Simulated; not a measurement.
Results of PBE0 form with 35 % exact exchange (plane waves, PAW) for GeSiC2 (model structure, from the AlGaN2 type, P-4m2, No. 115).

Numerical settings: plane-wave cutoff 460 eV, 8×8×6 k mesh (along the axes of the cell as run), Fermi–Dirac smearing 0.01 eV, scalar-relativistic PAW data made under PBE.

Cell (relaxed with PBEsol):

C₂GeSi is taken in the tetragonal space group P-4m2 (No. 115), Pearson symbol tP4. Lattice parameters: a = 3.156 Å, b = 3.156 Å, c = 4.453 Å, α = 90.00°, β = 90.00°, γ = 90.00°. Ge on 1c sees 4 C at 1.967 Å (tetrahedral). Si on 1a is coordinated by 4 C at 1.897 Å (tetrahedral). C on 2g is surrounded by 2 Si at 1.897 Å and 2 Ge at 1.967 Å (tetrahedral). (Neighbours: up to the widest gap in distance over summed covalent radii, below 1.35, at either atom.)

Q: Predict the band gap and smallest direct gap on the k points sampled.

A: 
* **band gap**: 3.64 eV (on the SCF k mesh) (indirect)
* **smallest direct gap on the k points sampled**: 3.96 eV

Note: the cell keeps the symmetry of its start, so it can be a saddle point; cell and atoms aren't relaxed at this level (largest force 0.08 eV/Å, pressure -3.0 GPa).

Spin–orbit coupling is not included.

Cost on a shared machine: around 5 core-minutes (rough).

A model structure was made by putting elements into a prototype or built by hand; it is no filed structure, need not be a known phase, and can be a saddle point held by its symmetry.
